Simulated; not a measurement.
Take WS2 in the 2H-MoS2 type structure (space group P6_3/mmc, No. 194) as the base.

WS₂ is taken in the hexagonal space group P6₃/mmc (No. 194), Pearson symbol hP6. Lattice parameters: a = b = 3.170 Å, c = 12.492 Å, α = β = 90.00°, γ = 120.00°. W on 2c sees 6 S at 2.407 Å (trigonal prismatic). S on 4f is coordinated by 3 W at 2.407 Å (trigonal pyramidal). (Neighbours: up to the widest gap in distance over summed covalent radii, below 1.35, at either atom; cation-cation and far metal-metal contacts left out.)

Level of theory: r2SCAN+rVV10 (plane waves to 500 eV, PAW, no spin-orbit coupling).

One change was made to it. Results:

| quantity | base | after |
|---|---|---|
| gap between layers | – | 3.19 Å |
| lattice parameter a | 3.170 Å | 3.173 Å |
| c/a ratio | 3.941 | 3.979 |
| band gap | 1.13 eV | 1.22 eV |
| gap character (in this cell's own zone, which can be folded) | indirect, Γ → K–Γ (47 % along) | indirect, Γ → K–Γ (47 % along) |

Below, a layer shift [f, f] is the fraction f of the long diagonal of the in-plane cell. For a turned layer it is counted from the base's own stacking (W over S), in the direction in which [1/3, 1/3] brings S directly over S; for an unturned layer, from lying directly above the layer below.

Task: Which of these changes matches the results?
(A) two layers a cell, second shifted by [1/3, 1/3], start P-6m2
(B) two layers a cell, second turned by 180° and shifted by [1/3, 1/3], start P6_3/mmc
(C) one layer a cell, next layer shifted by [0, 0], start P-6m2
(D) two layers a cell, second turned by 180° and shifted by [2/3, 2/3], start P6_3/mmc
(E) two layers a cell, second turned by 180° and shifted by [0, 0], start P6_3/mmc

Result: D, two layers a cell, second turned by 180° and shifted by [2/3, 2/3], start P6_3/mmc. This stacking puts W directly over W, with the facing S sheets staggered. For comparison, the band gap in the other runs: two layers a cell, second shifted by [1/3, 1/3], start P-6m2 gives 1.16 eV; one layer a cell, next layer shifted by [0, 0], start P-6m2 gives 1.49 eV; two layers a cell, second turned by 180° and shifted by [0, 0], start P6_3/mmc is the base stacking itself and gives 1.13 eV; two layers a cell, second turned by 180° and shifted by [1/3, 1/3], start P6_3/mmc gives 1.48 eV.

With W present, leaving out spin-orbit coupling can shift gaps and masses markedly. No symmetry-breaking start was tried, so stability is untested. k-point labels follow each cell's own Brillouin zone.

The program is a code for electronic structure.
